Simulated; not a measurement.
Levels about the gap of amorphous Si22O22C11N11H8 (74 atoms in a cell of 959 Å³, 2.19 g/cm³; zone centre alone, so wide bands show as single levels with stretches between that a denser mesh fills), at the geometry that PBE relaxed, where it gives 0.0 GPa on a denser mesh. The participation number counts the atoms over which a state spreads; weights are charges in smoothed Voronoi cells. The levels come from a single point, so bond lengths are those of that geometry. Method of the levels: r2SCAN, scalar-relativistic without spin-orbit coupling. Sampling: the zone centre alone; Fermi-Dirac width 0.01 eV; collinear spin, started from moments on atoms (at the end a net moment of 3.0 μB, three more electrons of spin up than down; no other order was tried). In the spin-polarised cell the level spacing at the Fermi energy can part levels of unlike spin.

It comes from a melt-quench run on a machine-learned potential (CHGNet), relaxed afterwards by DFT. O and N atoms were pushed apart under 1.9 Å during the dynamics, to hinder bonds among them. The hot cell started wider than the set density and was brought back towards it in steps. It is the lowest in DFT energy of 2 quenches. It is a model cell: composition and starting density were chosen by hand, and all elements were melted together. No dispersion term was used. Its density started from a set value of 2.20 and ended at 2.19 g/cm³. The simulated quench (nominally 470 K/ps over its main leg) is rapid and tends to freeze in more defects than a deposited or slowly cooled glass has. One small periodic cell is one sample of the glass; other quenches scatter about these values. Volume and shape were free in the relaxation.

| E - E(highest filled), eV | filling | spin | participation number | largest on | weight Si | weight C | weight N | weight O |
|---|---|---|---|---|---|---|---|---|
| -0.97 | filled | dn | 7.9 | N, 2 neighbours | 0.27 | 0.21 | 0.39 | 0.12 |
| -0.93 | filled | up | 8.5 | N, 2 neighbours | 0.16 | 0.38 | 0.29 | 0.15 |
| -0.92 | filled | dn | 7.6 | N, 2 neighbours | 0.19 | 0.27 | 0.40 | 0.13 |
| -0.82 | filled | up | 11.9 | N, 2 neighbours | 0.18 | 0.41 | 0.22 | 0.16 |
| -0.40 | filled | up | 7.7 | Si, 3 neighbours | 0.59 | 0.11 | 0.18 | 0.07 |
| 0.00 | filled | up | 9.1 | C, 3 neighbours | 0.18 | 0.47 | 0.26 | 0.05 |
| 0.00 | filled | dn | 8.7 | C, 3 neighbours | 0.13 | 0.52 | 0.24 | 0.06 |
| 0.74 | empty | dn | 9.7 | C, 3 neighbours | 0.31 | 0.34 | 0.19 | 0.12 |
| 0.76 | empty | up | 4.8 | C, 3 neighbours | 0.18 | 0.47 | 0.20 | 0.13 |
| 0.78 | empty | dn | 8.7 | Si, 3 neighbours | 0.51 | 0.20 | 0.16 | 0.08 |
| 1.11 | empty | dn | 6.3 | C, 3 neighbours | 0.17 | 0.47 | 0.23 | 0.10 |
| 1.20 | empty | up | 8.0 | C, 3 neighbours | 0.17 | 0.43 | 0.27 | 0.11 |
| 1.23 | empty | dn | 8.4 | C, 3 neighbours | 0.18 | 0.49 | 0.16 | 0.14 |
| 1.34 | empty | dn | 9.8 | C, 3 neighbours | 0.19 | 0.45 | 0.23 | 0.10 |

Most localised among these is the empty level at +0.76 eV, on a C atom, which has 3 neighbours (N 1.34 Å, O 1.35 Å, Si 1.95 Å).
